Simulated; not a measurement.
Consider AgI in the wurtzite structure (space group P6_3mc, No. 186; a = 4.651 Å, c = 7.597 Å). Axes: x lies along a and z along c of the hexagonal cell.

Calculations: r2SCAN (PAW; 500 eV plane waves; no SOC).

Free-standing slabs (4 atom(s) a layer) normal to the y axis with 15 Å of vacuum; in-plane cell held at bulk.

One change was made to it. Results:

The band gap rises by 0.25 eV (1.86 eV → 2.11 eV); the shortest interatomic distance decreases by 0.1214 Å to 2.726 Å.

Question: Which of these changes matches the shifts?
(A) 4 layers
(B) 1 layer
(C) 2 layers
(D) 3 layers

Answer: D, 3 layers. For comparison, the band gap in the other runs: 4 layers gives 2.04 eV; 2 layers gives 2.23 eV; 1 layer gives 2.49 eV.

Spin-orbit coupling, missing from the scalar runs, can matter with I. No phonon test of stability was made.
